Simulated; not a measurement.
## Bare Pt wire along [100], 9 atoms a period

The numbers are results of PBE (plane waves to 420 eV, PAW), not measurements. Mesh 1×1×16. No spin polarisation, so a magnetic state wasn't tested. One-dimensional cell, images about 11 Å apart. An idealised model, cut from the bulk lattice. Only distortions within the start's symmetry and period were free. Values not marked SOC lack spin–orbit coupling. Buckling under compression is shut out by symmetry and the short period.

```
Quantity                                                                                                              Result
--------------------------------------------------------------------  ------------------------------------------------------
period along the axis (9 atoms)                                                                                      2.649 Å
largest distance between nuclei across the axis                                                                       6.51 Å
energy over the bulk Pt                                                                                        +819 meV/atom
PBE gap                                                                                                 none (under 0.01 eV)
crossings of the Fermi level between Γ and the zone edge (49 points)  15, each for both spins (ideal conductance 15 × 2e²/h)
work function (PBE)                                                                                                  5.49 eV
axial stiffness dF/dε                                                                                                 239 nN
```

```yaml
crystal:
  lattice:
    - [15.00000, 0.00000, 0.00000]
    - [0.00000, 15.00000, 0.00000]
    - [0.00000, 0.00000, 2.64864]
  atoms:
    - { symbol: Pt, position: [0.34655, 0.34655, 0.00000] }
    - { symbol: Pt, position: [0.33308, 0.50000, 0.50000] }
    - { symbol: Pt, position: [0.34655, 0.65345, 0.00000] }
    - { symbol: Pt, position: [0.50000, 0.33308, 0.50000] }
    - { symbol: Pt, position: [0.50000, 0.50000, 0.00000] }
    - { symbol: Pt, position: [0.50000, 0.66692, 0.50000] }
    - { symbol: Pt, position: [0.65345, 0.34655, 0.00000] }
    - { symbol: Pt, position: [0.66692, 0.50000, 0.50000] }
    - { symbol: Pt, position: [0.65345, 0.65345, 0.00000] }
```
